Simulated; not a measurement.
Results of r²SCAN (PAW) for CrGe (P2₁3, No. 198, 8 atoms in the cell; start mp-20861).

Numerical settings: plane-wave cutoff 560 eV, 12×12×12 k mesh, Fermi–Dirac smearing 0.05 eV, ferromagnetic order (the relaxed cell keeps a moment of 7.75 μB, almost all on Cr), scalar-relativistic PAW data made under PBE.

Cell (relaxed at this level):

```
CELL_PARAMETERS angstrom
      4.80870     0.00000     0.00000
      0.00000     4.80870     0.00000
      0.00000     0.00000     4.80870
ATOMIC_POSITIONS crystal
  Cr 0.13753 0.13753 0.13753
  Cr 0.36247 0.86247 0.63753
  Cr 0.63753 0.36247 0.86247
  Cr 0.86247 0.63753 0.36247
  Ge 0.84130 0.84130 0.84130
  Ge 0.65870 0.15870 0.34130
  Ge 0.34130 0.65870 0.15870
  Ge 0.15870 0.34130 0.65870
```

**Question.** Estimate the bulk modulus B0 that the calculation returns.

**Answer.** 
bulk modulus B0: 132 GPa

The run finds no gap.

Note: the ferromagnetic order was assumed, whereas real CrGe is a paramagnetic metal with no long-range magnetic order, so the cell and bulk modulus belong to the ferromagnetic state that was run; the bulk modulus is −V dP/dV from two relaxed cells at ±2 % in volume; the relaxation could not lower the start's symmetry, so the cell can be a saddle point above a distorted one.

Computed values are for the static lattice.

Computing time: around 22 core-minutes (rough).

A start named mp-… is a Materials Project structure, which need not be a measured phase.
